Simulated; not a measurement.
Bader charge (e) of the atoms of the slab's upper half, from the top down, for a constructed model of the (111) surface of fcc Ni, ferromagnetic, a pseudomorphic layer of Ga in the host's stacking (bottom of the slab: a bare face, its two planes held).

All values below come from PBE (plane waves to 420 eV, PAW).

Model: 7-atom slab, 12.3 Å thick at the start, 17x17x1 mesh, Fermi-Dirac 0.1 eV, dipole correction, 2 atoms held, the rest relaxed; start symmetry kept, larger cells not searched; spin-polarised, ending with about 3.4 μB a cell; orders that need a larger cell were not tried, no spin-orbit, no U. In PBE it is, or lies within 0.01 eV a 1x1 cell of, the lowest of the 2 structures of its composition computed so far; larger cells were not tried.

```json
[
 {"atom": "Ga7", "depth (Å)": "0.00", "Bader charge (e)": "0.11"},
 {"atom": "Ni6", "depth (Å)": "2.15", "Bader charge (e)": "-0.12"},
 {"atom": "Ni5", "depth (Å)": "4.20", "Bader charge (e)": "0.00"},
 {"atom": "Ni4", "depth (Å)": "6.23", "Bader charge (e)": "0.00"}
]
```
